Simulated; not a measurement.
## Point defects in ZnCu2GeS4

The reference is an 8-atom supercell of ZnCu$_{2}$GeS$_{4}$ (space group I-4, No. 82; a = 5.360 Å, c = 10.651 Å) at its relaxed geometry.

One neutral defect a cell, atoms relaxed at fixed cell.

The values are results of PBE (PAW, no SOC), earlier PAW set, not measurements.

| change | largest displacement of a host atom from its site in the perfect cell | pressure |
|---|---|---|
| perfect supercell | – | 0.0 GPa |
| Zn vacancy | 0.02 Å | -2.9 GPa |
| Zn on a Ge site (antisite), symmetric start | 0.06 Å | -0.7 GPa |
| S on a Zn site (antisite) | 0.35 Å | 4.5 GPa |
| Cu interstitial (started 2.31 Å from the nearest host atom) | ___ | ___ |

### Question
Complete the table.

### Answer

- Cu interstitial (started 2.31 Å from the nearest host atom), largest displacement of a host atom from its site in the perfect cell: 0.18 Å
- Cu interstitial (started 2.31 Å from the nearest host atom), pressure: 8.3 GPa

Other magnetic orders, which the real material may have, were not ruled out. In so small a cell the defect repeats every few ångströms: this is an ordered compound, not a dilute defect. A case with no gap was solved on a k-mesh chosen for an insulator, which is coarse for it. Defects with a symmetric start kept the site's symmetry and may sit on a saddle; the others started slightly shaken. Seeded moments were not kept for Zn vacancy, S on a Zn site (antisite) and Cu interstitial (started 2.31 Å from the nearest host atom). Spin-polarised in the final run: Zn vacancy, Zn on a Ge site (antisite), S on a Zn site (antisite) and Cu interstitial (started 2.31 Å from the nearest host atom); the other runs are not.
